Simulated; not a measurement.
## Lu, response to strain

Start from Lu in the hcp (Mg type) structure (space group P6_3/mmc, No. 194; relaxed with 0.1 eV smearing).

```yaml
crystal:
  lattice:
    - [3.50616, 0.00000, 0.00000]
    - [-1.75308, 3.03643, 0.00000]
    - [0.00000, 0.00000, 5.48202]
  atoms:
    - { symbol: Lu, position: [0.33333, 0.66667, 0.75000] }
    - { symbol: Lu, position: [0.66667, 0.33333, 0.25000] }
```

Cartesian axes are those of the cell as printed.

Strains are applied to the cell and any free atomic positions relax; under biaxial strain the out-of-plane vector relaxes too.

Method: Kohn–Sham DFT with the PBE functional, run with PAW and 420 eV plane waves, no SOC.

Notes on the quantities. pressure: mean of the normal stresses, compression positive.

```tsv
case	out-of-plane strain	pressure
base	–	0.0 GPa
biaxial strain −4.15 %, plane normal [001], relaxed out of plane	___	___
biaxial strain −3.20 %, plane normal [001], relaxed out of plane	+1.70 %	2.5 GPa
biaxial strain −3.15 %, plane normal [001], relaxed out of plane	+1.67 %	2.5 GPa
biaxial strain −0.43 %, plane normal [001], relaxed out of plane	+0.21 %	0.3 GPa
biaxial strain −0.36 %, plane normal [001], relaxed out of plane	+0.18 %	0.3 GPa
biaxial strain +2.51 %, plane normal [001], relaxed out of plane	-1.12 %	-1.7 GPa
biaxial strain +3.83 %, plane normal [001], relaxed out of plane	-1.66 %	-2.4 GPa
isotropic strain −1.80 %	–	2.7 GPa
uniaxial strain ε_zz = +1.05 %	–	-0.5 GPa
```

Problem. Fill in the withheld entries from the trend.

Solution. 
- biaxial strain −4.15 %, plane normal [001], relaxed out of plane, out-of-plane strain: +2.31 %
- biaxial strain −4.15 %, plane normal [001], relaxed out of plane, pressure: 3.3 GPa

Stability against distortions was not tested.
